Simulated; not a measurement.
Base system: BP in the zinc blende structure (space group F-43m, No. 216; a = 4.5484 Å). Axes: x, y, z lie along the cube axes.

The change: tensor shear ε_xy = +1.14 % (engineering shear γ = 0.0228); the atoms relax in the strained cell.

Computed with PBE (PAW, no SOC).

**Question.** Give the band edges at the high-symmetry points of the new zone, measured from its valence-band maximum.

**Answer.** 
```csv
point,valence edge (eV),conduction edge (eV)
Γ,0.00,3.11
X,-4.00,1.13
F₂,-3.71,1.88
Σ₀,-3.71,1.88
Y₀,-3.43,2.25
U₀,-3.43,2.25
R,-1.90,3.48
W,-5.52,5.23
S,-1.73,3.79
T,-4.18,1.25
```

The gap is 1.10 eV, indirect, Γ → Γ–X (89 % along).

Stability against distortions was not tested. Labels are those of the standard path for the cell's own space group.
